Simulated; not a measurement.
Cost and result by functional for the adsorption energy of CO on monolayer 1H MoS2, one in a 3x3 cell, started at the site 'hollow S-S-S', in the program (plane waves, PAW). Single points on the PBE structure, on one kind of machine; costs are rough ratios of the slab run's core time (references not counted) to the cheapest single point. r2SCAN's cost holds its higher cutoff (500 against 420 eV). Differences are taken against HSE06 for comparison alone: no measured value is at hand, so the table doesn't rank accuracy. All ran on the same k-mesh.

Host crystal: monolayer 1H MoS2, with a band gap (PBE, scalar-relativistic without spin-orbit coupling).

Model: 29-atom slab, 2x2x1 mesh, Fermi-Dirac 0.01 eV, dipole correction, 1 atoms held, the rest relaxed; held to the part of the start's symmetry that mesh and held atoms allow; no spin, no spin-orbit, no U, no dispersion correction. At the end no host atom lies within bonding distance: CO is only physisorbed, and dispersion, left out here, would supply most of its binding, so the near-zero energies are too weak and their agreement says little about chemisorption. In PBE it is, or lies within 0.03 eV of, the lowest of the starts that converged. These notes are the PBE run's. Adsorption energies are against CO(g). A negative adsorption energy means that the adsorbate is more stable on the surface than in its reference.

| functional | relative cost | adsorption energy (eV) | less HSE06 (eV) |
|---|---|---|---|
| RPBE | 1 | -0.01 | 0.00 |
| r2SCAN | 2 | -0.01 | -0.01 |
| HSE06 | 50 | -0.01 | 0.00 |
| PBE (the relaxed run's value) | – | -0.01 | 0.00 |

The values span 0.01 eV, while the single points' costs differ by a factor of roughly 50. Differences are of unrounded values.

The program is a quantum-chemistry and plane-wave code.
